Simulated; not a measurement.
MgSe, element substitutions

Consider MgSe in the rock salt structure (space group Fm-3m, No. 225; a = 5.472 Å).

Each row replaces one element on all its sites; cell and atoms are relaxed.

Computed with r2SCAN, no SOC.

```
change   volume per atom  band gap
-------  ---------------  --------
base            20.48 Å³   2.48 eV
Mg → Ca         26.13 Å³   2.52 eV
Se → Mo         18.27 Å³      zero
Se → O           9.29 Å³   5.68 eV
```

Stability against distortions was not tested. As relaxed here, MgMo is a hypothetical phase, not in the database extracts checked. All final runs are without spin polarisation.
